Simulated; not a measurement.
Defect: Se vacancy in BeSe (F-43m), charge state +2. The step: a nearby Se atom hops onto the vacant site; the atom moves 3.69 Å along (0.00, -0.50, -0.50) of the unit cell; the moving atom starts with neighbours Be at 2.15, 2 Be at 2.25, Be at 2.27 Å and ends with Be at 2.15, 2 Be at 2.25, Be at 2.27 Å. A PBE band (plane-wave PAW, the Γ point alone, 64 host sites, 65 SCF runs with any check of the saddle's order, static, no finite-size correction) gives a forward barrier of 1.91 eV. The program found a first-order saddle point. The charge state is imposed; whether it is stable for some Fermi level was not computed. Forms of the defect that were not tried may lie lower.

Single points at the band's start and saddle point can refine it. Rough cost of one point, in units of the band's mean SCF on the same machine:

```
Level                                             Cost of one point
------------------------------------------------  -----------------
PBE, a 2×2×2 k-point mesh shifted by half a step           about 10
r2SCAN at 500 eV, the Γ point alone                         about 3
```

Task: Which of these move the barrier by more than 0.1 eV, and how far does each move it?

Result: PBE, a 2×2×2 k-point mesh shifted by half a step: +0.28 eV; r2SCAN at 500 eV, the Γ point alone: +0.12 eV. Each functional is compared with PBE at the same k-points.

The program is a first-principles code.
